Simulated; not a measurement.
# Response to strain in BaTiO3

Base system: BaTiO₃ (space group P4mm, No. 99).

```
CELL_PARAMETERS angstrom
      3.98546     0.00000     0.00000
      0.00000     3.98546     0.00000
      0.00000     0.00000     4.20133
ATOMIC_POSITIONS crystal
  Ti 0.50000 0.50000 0.45767
  Ba 0.00000 0.00000 0.94044
  O  0.50000 0.50000 0.88899
  O  0.50000 0.00000 0.40945
  O  0.00000 0.50000 0.40945
```

Cartesian axes are those of the cell as printed.

Strains are applied to the cell and any free atomic positions relax; under biaxial strain the out-of-plane vector relaxes too; under stress the whole cell relaxes.

Calculations: DFT with PBE, PAW potentials and a 420 eV plane-wave cutoff, no spin-orbit coupling.

Notes on the quantities. pressure: mean of the normal stresses, compression positive; energy relative to the base: free energy F.

```tsv
variant	band gap	pressure	smallest direct gap	energy relative to the base	gap character
base	1.84 eV	0.0 kbar	2.39 eV	0 meV/atom	indirect, A → Γ
biaxial strain −2.04 %, plane normal [001], relaxed out of plane	___	27.0 kbar	2.61 eV	+7.5 meV/atom	indirect, A → Γ
biaxial strain −1.40 %, plane normal [001], relaxed out of plane	1.88 eV	19.9 kbar	2.54 eV	+3.6 meV/atom	indirect, A → Γ
biaxial strain −1.04 %, plane normal [001], relaxed out of plane	1.87 eV	15.2 kbar	2.50 eV	+2.0 meV/atom	indirect, A → Γ
isotropic strain −3.56 %	1.98 eV	181.4 kbar	2.36 eV	+69 meV/atom	indirect, A → Γ
isotropic strain −2.90 %	1.96 eV	___	2.38 eV	+45 meV/atom	indirect, A → Γ
tensor shear ε_yz = −2.49 %	2.13 eV	11.4 kbar	2.69 eV	+7.0 meV/atom	indirect, E → Γ
uniaxial stress, 8 GPa compression along z	1.74 eV	–	1.87 eV	+19 meV/atom	indirect, A → Γ
```

Task: Some entries are withheld; estimate them.

Result: 
- biaxial strain −2.04 %, plane normal [001], relaxed out of plane, band gap: 1.89 eV
- isotropic strain −2.90 %, pressure: 139.4 kbar

Relaxations started from the base's polar structure, and stability against lower symmetry was not tested. Under 8 GPa along z the cell stays P4mm with its polar axis along z, although c (3.90 Å) is then shorter than a (4.05 Å); a state with the polarisation turned into the plane was not tried and may lie lower. All final runs are without spin polarisation. k-point labels follow each cell's own Brillouin zone.
